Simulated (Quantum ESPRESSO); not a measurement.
A short convergence ladder for PrCuO2 (R-3m, 4 atoms in the cell)

```
PrCuO2
1.0
    1.88468    -1.08812     5.64217
    0.00000     2.17625     5.64217
   -1.88468    -1.08812     5.64217
Pr Cu O
1 1 2
Cartesian
  0.00000   0.00000   8.46325
  0.00000   0.00000   0.00000
  0.00000   0.00000  15.13578
  0.00000   0.00000   1.79072
```
Moments meant for the start (each program seeds them in its own way; μB, in the order of the atoms Pr Cu O O): 2.0 0.0 0.0 0.0.

Base method: LDA (PZ), SSSP 1.1.2 efficiency (PBE) pseudopotentials (plane waves; Quantum ESPRESSO 7.5).

Base settings: ecutwfc = 55 Ry; ecutrho = 440 Ry; occupations = smearing; smearing = fd; degauss = 0.0036749 Ry; nspin = 2; input_dft = pz; potentials = {Pr: Pr.GGA-PBE-paw-v1.0.UPF, Cu: Cu_pbe_v1.2.uspp.F.UPF, O: O.pbe-n-kjpaw_psl.0.1.UPF}; K_POINTS = automatic 4 4 4 0 0 0; conv_thr = 1e-09 Ry.

Core times come from one kind of shared machine, to one figure; runs under 30 s give none.

**The force threshold of a relaxation**

On PrCuO₂ (R3m, 4 atoms in the cell): one atom moved by 0.15 angstrom.

In this ladder: calculation = relax; tprnfor = default; tstress = default.

The mesh stays at the base's, so the ladder's end is converged at best in this setting alone.

Only quantities that move along the ladder and can be compared are tabulated.

```csv
forc_conv_thr,largest force left (eV/Å),relaxation steps,core time / last (rough)
0.0078 Ry/bohr,0.0196,5,0.9
0.0019 Ry/bohr,0.0196,5,0.9
0.00078 Ry/bohr,0.0197,5,0.9
0.00019 Ry/bohr,0.0022,6,1
```

Coarsest forc_conv_thr that holds the largest force left within 0.01 eV/Å: 0.00019 Ry/bohr, which leaves 0.0022 eV/Å. The three looser thresholds all stop after the same 5 steps with about 0.02 eV/Å left. A leftover force is judged against zero, not against the ladder's end.

On the base run: the starting cell comes from a database of computed structures (which also holds hypothetical and non-ambient phases and stackings), without a prior relaxation at this level. Its lattice was rescaled by up to half a per cent. With one magnetic atom in the cell only a parallel order is possible. With U or open f shells several self-consistent states can exist. The f electrons are in the valence without U or exact exchange, which can misplace them near the Fermi level. Spin-orbit terms, which matter for f shells, are left out. In the base run, with a pressure of about -8 GPa the cell is away from its equilibrium volume at this level. Without a gap this mesh is coarse (it stands for a supercell whose shortest vector is 15 Å).
